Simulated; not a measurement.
Consider the following.

```
ZnTe
1.0
    0.06090     3.10256     3.10256
    3.10256     0.06090     3.10256
    3.10256     3.10256     0.06090
Zn Te
1 1
Direct
  0.49857   0.49857   0.49857
  0.25143   0.25143   0.25143
```

Level of theory: r2SCAN with spin-orbit coupling, rigid bands (plane waves, PAW). Condition of this run: uniaxial stress along [111] of -2 GPa (compression positive) (the target of the relaxation). Cell: cell and atoms relaxed with r2SCAN, then loaded as said.

Task: Predict the conductivity mass (n e² τ/σ) of dilute holes at 300 K, with σ averaged over directions. Is it heavier along [111] or across it?

Result: 0.35 mₑ from the averaged σ. The stress makes it strongly anisotropic: holes are heavier along [111] than across it.

Task: What conductivity effective mass do dilute electrons have at 300 K, again from σ averaged over directions?

Result: 0.115 mₑ.

Task: And the band gap?

Result: 1.36 eV at this level; semilocal functionals usually fall short of the measured gap.

Rigid bands, one relaxation time for all states, no polarons.
